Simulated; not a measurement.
Start of a relaxation of tetragonal MoSi2 (1 1 0) on zinc-blende GaSb (1 1 1) (film strained to the substrate, faces as cut), prepared with a machine-learned potential:

```xyz
20
Lattice="4.3930 0.0000 -0.0103 2.1965 3.8044 -0.0033 -0.9750 1.5977 25.3512" Properties=species:S:1:pos:R:3 pbc="T T T"
Ga     4.2494     2.5946     3.9997
Ga     2.0703     3.8679     7.6140
Ga     2.0420     1.3221    11.1770
Ga     4.4915     2.4976    14.7458
Sb     4.2763     2.5145     1.1869
Sb     2.0569     3.8645     4.9152
Sb     2.0682     1.3300     8.5101
Sb     4.2410     2.5896    12.1482
Mo     3.3944     2.2576    17.1650
Mo     4.5196     4.1403    19.3287
Mo     3.4167     2.2537    21.7741
Mo     4.5369     4.1464    23.9350
Si     1.2091     3.5409    16.9452
Si     3.4303     4.7763    16.6192
Si     0.1379     1.5976    19.4189
Si     2.3307     2.8675    19.4359
Si     1.2215     3.5224    21.6699
Si     3.4136     4.7905    21.7045
Si     0.1242     1.6256    24.2805
Si     2.3327     2.8571    24.2676
```

These are PBE (plane waves to 420 eV, PAW) values and carry that method's errors. Scalar-relativistic, without spin–orbit coupling; the runs are not spin-polarised. Its k-point mesh 8×8×1, Fermi–Dirac width 0.05 eV.

Held fixed: cell quantities a, b, gamma; free forces relaxed under 0.04 eV/Å.

Task: What does it relax into, and how much energy is released?

Result: The energy falls by 1.680 eV, and the end has space group P1.

```xyz
20
Lattice="4.3922 0.0002 -0.0827 2.1963 3.8045 -0.0192 -1.3937 1.7327 24.7424" Properties=species:S:1:pos:R:3 pbc="T T T"
Ga     3.7980     3.2812     3.5857
Ga     1.6795     4.3729     7.2618
Ga     1.7770     1.9195    10.8301
Ga     3.5089     2.5635    14.2806
Sb     3.7103     2.1057     1.0722
Sb     1.6187     4.5215     4.5703
Sb     1.6963     1.8328     8.1494
Sb     3.9876     3.1741    11.7240
Mo     3.2380     2.1372    16.6602
Mo     4.3803     4.0216    18.8950
Mo     3.3231     2.1096    21.1950
Mo     4.4553     3.9971    23.5048
Si     1.0423     3.4297    16.6484
Si     3.2599     4.6820    16.5878
Si    -0.0115     1.4864    18.9553
Si     2.1878     2.7525    18.9481
Si     1.1138     3.3847    21.2502
Si     3.3292     4.6433    21.2660
Si     0.0674     1.5090    23.6463
Si     2.2559     2.6919    23.4399
```
